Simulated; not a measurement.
Start from ZnF2 in the rutile structure (space group P4_2/mnm, No. 136; a = 4.801 Å, c = 3.175 Å). Axes: x, y, z lie along a, b, c of the conventional cell.

The values are results of PBE, no SOC, not measurements.

It is then changed as follows: the cell is scaled by 1.0240 in all directions, atoms relaxed at fixed cell.

### Question
Predict the stress tensor and what it implies for the stiffness.

### Answer
Stress of the strained cell less that of the base (GPa, compression positive):
```
  -5.17    0.00    0.00
   0.00   -5.17    0.00
   0.00    0.00   -7.14
```

Then B = −ΔP/(ΔV/V₀) with ΔV/V₀ = 0.0737 gives secant stiffness values (nonlinear terms included at this strain): B (at held cell shape, above the free-shape value) ≈ 79 GPa.

As a check, the harmonic strain energy −½ V₀ Δσ:ε is 16 meV/atom; the computed energy rise is 18 meV/atom.

Stability against distortions was not tested.
